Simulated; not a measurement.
# Response to strain in Sn

The parent structure is Sn in the diamond structure (space group Fd-3m, No. 227; relaxed with 0.1 eV smearing).

```
Sn
1.0
    0.00000     3.23724     3.23724
    3.23724     0.00000     3.23724
    3.23724     3.23724     0.00000
Sn
2
Direct
  0.00000   0.00000   0.00000
  0.25000   0.25000   0.25000
```

Cartesian axes are those of the cell as printed.

Strains are applied to the cell and any free atomic positions relax; under biaxial strain the out-of-plane vector relaxes too.

Method: DFT with LDA, PAW potentials and a 420 eV plane-wave cutoff, no spin-orbit coupling.

Candidates:
(a) biaxial strain +2.00 %, plane normal [001], relaxed out of plane
(b) biaxial strain +1.50 %, plane normal [001], relaxed out of plane
(c) biaxial strain −2.50 %, plane normal [001], relaxed out of plane
(d) biaxial strain +0.50 %, plane normal [001], relaxed out of plane
(e) biaxial strain +3.00 %, plane normal [001], relaxed out of plane

Notes on the quantities. energy relative to the base: free energy F.

Task: Order them by energy relative to the base, lowest first.

Result: (d) biaxial strain +0.50 %, plane normal [001], relaxed out of plane (+0.4 meV/atom), (b) biaxial strain +1.50 %, plane normal [001], relaxed out of plane (+3.0 meV/atom), (a) biaxial strain +2.00 %, plane normal [001], relaxed out of plane (+5.3 meV/atom), (c) biaxial strain −2.50 %, plane normal [001], relaxed out of plane (+9.1 meV/atom), (e) biaxial strain +3.00 %, plane normal [001], relaxed out of plane (+12 meV/atom)

Stability against distortions was not tested.
